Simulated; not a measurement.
**TlBr under load (space group Cmmm): band-edge transport data**

Data:

```
CELL_PARAMETERS angstrom
      3.80379    -0.06292     0.00000
     -0.06292     3.80379     0.00000
      0.00000     0.00000     3.88600
ATOMIC_POSITIONS crystal
  Tl 0.00000 0.00000 0.00000
  Br 0.50000 0.50000 0.50000
```

Level of theory: PBEsol+D3BJ with spin-orbit coupling, rigid bands (plane waves, PAW). Condition of this run: uniaxial stress along [110] of 1 GPa (compression positive) (the target of the relaxation). How the cell was made: cell and atoms relaxed with PBEsol+d3bj, then loaded as said.

| Property | Result |
|---|---|
| band gap | 0.52 eV |
| electron conductivity mass (300 K, dilute) | 0.26 (x), 0.26 (y), 0.27 (z) mₑ |
| hole conductivity mass (300 K, dilute) | 0.37 (x), 0.37 (y), 0.198 (z) mₑ |
| effective density of states N_c (300 K) | 3.3e18 cm⁻³ |
| effective density of states N_v (300 K) | 4.6e18 cm⁻³ |
| density-of-states mass, electrons | 0.26 mₑ |
| density-of-states mass, holes | 0.32 mₑ |
| Seebeck coefficient, n-type 1e19 cm⁻³, 300 K | -141 μV/K |
| Seebeck coefficient, p-type 1e19 cm⁻³, 300 K | 208 μV/K |

Rigid bands; masses and Seebeck coefficients take one relaxation time τ for all states and one kind of carrier; polarons and phonon drag are left out. Geometry: cell and atoms relaxed with PBEsol+D3(BJ).

PBEsol with a dispersion correction tends to overbind, so the cell can be several per cent short, in bad cases over ten, which usually narrows a gap: TlBr under load (space group Cmmm).
